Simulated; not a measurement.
## Pressure series in ZrO2

Take ZrO₂ (space group Pca2_1, No. 29) as the base.

```cif
data_O8Zr4
_chemical_formula_sum 'Zr4 O8'
_space_group_name_H-M_alt 'Pca21'
_space_group_IT_number 29
_space_group_name_Hall 'P 2c -2ac'
_cell_length_a 5.25663
_cell_length_b 5.05013
_cell_length_c 5.07040
_cell_angle_alpha 90.000
_cell_angle_beta 90.000
_cell_angle_gamma 90.000
loop_
_atom_site_label
_atom_site_type_symbol
_atom_site_symmetry_multiplicity
_atom_site_Wyckoff_symbol
_atom_site_fract_x
_atom_site_fract_y
_atom_site_fract_z
_atom_site_occupancy
Zr1 Zr 4 a 0.03136 0.26723 0.24730 1
O1 O 4 a 0.36719 0.07007 0.10870 1
O2 O 4 a 0.23208 0.53820 0.99999 1
```

Cell and atoms are relaxed at each pressure.

Level of theory: PBEsol, without spin-orbit coupling.

Notes on the quantities. enthalpy: H = E + PV relative to the base's energy. gap character: k = (0.200, 0.400, 0.400) is a point of the 5×5×5 mesh, so the true band minimum may lie near it rather than on it. The pressure at which the minimum moves to Y is therefore uncertain, and Γ → Y names the lowest of the points sampled.

```json
[
 {"variant": "base", "band gap": "3.86 eV", "gap character": "indirect, Γ → k = (0.200, 0.400, 0.400) in the run's primitive reciprocal basis", "enthalpy": "–"},
 {"variant": "pressure −2 GPa", "band gap": "3.84 eV", "gap character": "indirect, Γ → k = (0.200, 0.400, 0.400) in the run's primitive reciprocal basis", "enthalpy": "-0.14 eV/atom"},
 {"variant": "pressure −1 GPa", "band gap": "3.85 eV", "gap character": "indirect, Γ → k = (0.200, 0.400, 0.400) in the run's primitive reciprocal basis", "enthalpy": "-0.07 eV/atom"},
 {"variant": "pressure 0.3 GPa", "band gap": "3.87 eV", "gap character": "indirect, Γ → Y", "enthalpy": "+0.02 eV/atom"},
 {"variant": "pressure 0.7 GPa", "band gap": "3.87 eV", "gap character": "indirect, Γ → Y", "enthalpy": "+0.05 eV/atom"},
 {"variant": "pressure 1.5 GPa", "band gap": "3.88 eV", "gap character": "indirect, Γ → Y", "enthalpy": "+0.10 eV/atom"},
 {"variant": "pressure 3 GPa", "band gap": "3.89 eV", "gap character": "indirect, Γ → Y", "enthalpy": "+0.21 eV/atom"},
 {"variant": "pressure 10 GPa", "band gap": "3.98 eV", "gap character": "indirect, Γ → Y", "enthalpy": "+0.68 eV/atom"}
]
```

Load acts through the strain it causes; cell and atoms are relaxed under it. Stability against distortions was not tested. No other phases were tried under pressure. This is not the structure that ZrO2 has at room temperature and ambient pressure.
